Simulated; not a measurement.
The starting structures come from a database of crystals and need not be the phases stable at ambient conditions.

 Where the default PAW files enter, the runs use the earlier of the program's two default sets.

Evanescent states of Sr2H6Os (Fm-3m, not sure to be the ambient phase, 9 atoms a cell, 12.3 Å³ an atom) along the normal of (001)

Computed with r2SCAN (plane waves, PAW).

The gap is the functional's own, uncorrected, and κ follows it; spin-orbit coupling is left out.

Energies count from the valence-band top; κ is the least over a 6×6 mesh across the current.

| E (eV) | κ (1/Å) | where |
|---|---|---|
| 0.07 | 0.192 | Γ |
| 0.21 | 0.331 | Γ |
| 0.35 | 0.429 | Γ |
| 0.49 | 0.464 | Γ |
| 0.63 | 0.461 | Γ |
| 0.77 | (withheld) | Γ |
| 0.91 | (withheld) | Γ |
| 1.05 | (withheld) | Γ |
| 1.19 | (withheld) | Γ |
| 1.33 | (withheld) | Γ |
| 1.47 | (withheld) | Γ |
| 1.61 | (withheld) | Γ |
| 1.75 | (withheld) | Γ |
| 1.89 | (withheld) | Γ |
| 2.03 | (withheld) | Γ |
| 2.17 | 0.287 | Γ |
| 2.31 | 0.252 | Γ |
| 2.45 | 0.212 | Γ |
| 2.59 | 0.161 | Γ |
| 2.73 | 0.083 | Γ |

Question: Complete the blanks.

Answer: 
- 0.77, κ (1/Å): 0.457
- 0.91, κ (1/Å): 0.452
- 1.05, κ (1/Å): 0.447
- 1.19, κ (1/Å): 0.442
- 1.33, κ (1/Å): 0.436
- 1.47, κ (1/Å): 0.423
- 1.61, κ (1/Å): 0.398
- 1.75, κ (1/Å): 0.373
- 1.89, κ (1/Å): 0.346
- 2.03, κ (1/Å): 0.318
